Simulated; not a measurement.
The reference is W in the bcc (W type) structure (space group Im-3m, No. 229; a = 3.1837 Å). Axes: x, y, z lie along the cube axes.

The values are results of Kohn–Sham DFT with the PBE functional, run with PAW and 420 eV plane waves, without spin-orbit coupling, earlier PAW set, not measurements.

Free-standing slabs (1 atom(s) a layer) normal to [110] with 15 Å of vacuum; in-plane cell held at bulk.

One change was made to it. Results:

The excess energy per area of both faces (slab less bulk energy over the cell's area: twice a surface energy) amounts to 6.7 J/m² (uncertain by up to 0.07 J/m²); the shortest interatomic distance falls by 0.057 Å, from 2.757 Å to 2.700 Å.

Q: Which of these changes matches the shifts?
A. 2 layers
B. 5 layers
C. 3 layers
D. 6 layers

A: C, 3 layers. For comparison, the shortest interatomic distance in the other runs: 5 layers gives 2.692 Å; 2 layers gives 2.612 Å; 6 layers gives 2.689 Å.

The excess energy carries the mismatch between the slab's and the bulk's meshes. Whether these cells are dynamically stable was not tested. The final runs are not spin-polarised.
